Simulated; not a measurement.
The reference is ZnGeP2 in the chalcopyrite structure (space group I-42d, No. 122; a = 5.500 Å, c = 10.845 Å). Axes: x, y, z lie along a, b, c of the conventional cell.

Level of theory: plane-wave PAW DFT at the PBE level (unnamed code 420 eV), without spin-orbit coupling.

Before the change:

- Shortest interatomic distance: 4.459 bohr
- Pressure: 0.00 GPa

Modification: the cell is compressed by 2.25 % along x with no lateral relaxation; the atoms relax in the strained cell.

Estimate the effect on the shortest interatomic distance.

The shortest interatomic distance falls by 0.032 bohr (4.459 bohr → 4.427 bohr).

Estimate the effect on the pressure.

The pressure (mean of the normal stresses, compression positive) goes from zero to 1.77 GPa.

Predict the new largest internal atomic displacement.

The largest internal atomic displacement amounts to 0.011 Å.

No phonon test of stability was made.
